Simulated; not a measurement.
Strongest site found for several adsorbates on hexagonal WC (0001) (W on top).

Host crystal: hexagonal WC, a metal or without a clear band gap (PBE).

Level of theory: PBE (plane waves to 420 eV, PAW).

Counted are starts at which the adsorbate stayed whole and on top; in SiH3, two of the three Si–H bonds are stretched to 1.68 Å (the third is 1.49 Å). Thin slabs; no dispersion, zero-point or thermal terms; negative values mean binding.

```tsv
adsorbate, area an adsorbate	reference	bonded to	E_ads (eV)	shortest bond to the host (Å)
Y, 67 Å²	an atom of hcp Y	3 W	…	…
Cl, 7 Å²	½ Cl2(g)	3 W	-1.58	…
NH2, 15 Å²	NH3(g) − ½ H2(g)	2 W	-0.62	2.17
Sc, 15 Å²	an atom of hcp Sc	4 W	-0.04	2.77
Si, 30 Å²	an atom of bulk silicon	2 W (a third at 3.01 Å)	-0.32	2.44
SiH3, 30 Å²	SiH4(g) − ½ H2(g)	3 W	…	2.51
O, 15 Å²	½ O2(g)	3 W	-4.55	2.04
Sc, 30 Å²	an atom of hcp Sc	3 W	0.29	2.79
OH, 30 Å²	H2O(g) − ½ H2(g)	3 W	-1.23	…
```

### Question
Complete the blanks.

### Answer

- Y, 67 Å², E_ads (eV): -0.08
- Y, 67 Å², shortest bond to the host (Å): 2.93
- Cl, 7 Å², shortest bond to the host (Å): 2.54
- SiH3, 30 Å², E_ads (eV): -2.18
- OH, 30 Å², shortest bond to the host (Å): 2.18
